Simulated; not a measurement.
One structure in several materials: (110) film, 14 layers, bare. Model cells with vacuum, each cut from its own PBE crystal and relaxed in the symmetry of the start; in-plane lattice held, smallest surface cell. Spin was allowed only where a name says so.

Candidates: AlN (zinc blende, the less common polytype); InAs (zinc blende); SiC (zinc blende, 3C); BN (zinc blende). Scalar-relativistic, no spin-orbit coupling.

Rank these by gap (lowest first), as PBE gives it.

InAs (zinc blende) (0.11 eV), SiC (zinc blende, 3C) (0.35 eV), BN (zinc blende) (2.5 eV), AlN (zinc blende, the less common polytype) (2.8 eV)
